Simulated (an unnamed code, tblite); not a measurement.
Tetragonal perovskite PbTiO3, lattice parameter c

Reference value: 4.155 Å (measured, 0 K, extrapolated to 0 K; as tabulated in Zhang et al. (2017), arXiv:1702.04817).

Problem. Which of these levels comes closest to the reference?
A) LDA (unnamed code)
B) HSE06 (unnamed code)
C) PBE+SOC (unnamed code)
D) GFN1-xTB (tblite)

Solution. D, GFN1-xTB (tblite)

```csv
level (code),value (Å),difference (%)
GFN1-xTB (tblite),4.102,-1.28
LDA (unnamed code),4.055,-2.41
PBE+SOC (unnamed code),4.796,+15.4
HSE06 (unnamed code),4.684,+12.7
```

Of the ranked levels GFN1-xTB (-1.28 %) comes nearest. Among them PBE+SOC (+15.4 %) misses by most. Within 4 %: GFN1-xTB, LDA.

The reference isn't brought to a static lattice, while the calculations are for one, so the differences are not the levels' errors alone.  Density-functional levels without +SOC have no spin–orbit coupling. GFN1-xTB: the method was fitted mainly to molecules. GFN1-xTB: the run uses a supercell of 240 atoms at the zone centre in place of a k mesh; at the same geometry one of 135 atoms gives a pressure about 0.75 GPa higher, so the small lead over LDA isn't firm. PBE+SOC: the run stays in the tetragonal P4mm phase, and its far too long c axis is PBE's known overestimate of the tetragonality of PbTiO3. Cutoffs and k meshes differ between the levels. The unnamed code's density-functional and Hartree–Fock values are scalar-relativistic unless marked +SOC, with PAW data made under PBE.

Differences are worked out from the printed values.
